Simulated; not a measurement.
The parent structure is CsPbCl3 in the cubic perovskite structure (space group Pm-3m, No. 221; a = 5.7356 Å). Axes: x, y, z lie along the cube axes.

Now apply this change: uniaxial strain ε_zz = +1.20 %, all other strain components held at zero, atoms relaxed at fixed cell.

Calculations: PBE (plane waves to 420 eV, PAW, spin-orbit coupling left out).

Q: Give the band edges at the high-symmetry points of the new zone, measured from its valence-band maximum.

A: 
```tsv
point	valence edge (eV)	conduction edge (eV)
Γ	-1.96	3.72
X	-1.38	3.17
M	-0.64	2.75
Z	-1.43	3.13
R	-0.70	2.70
A	0.00	2.20
```

The gap is 2.20 eV, direct at A.

Spin-orbit coupling, missing from the scalar runs, can matter with Pb. Whether these cells are dynamically stable was not tested. Many cubic perovskites are stable only at high temperature; tilts and polar distortions were not tested. This is not the structure that CsPbCl3 has at room temperature and ambient pressure. Labels are those of the standard path for the cell's own space group.

The program is a quantum-chemistry and plane-wave code.
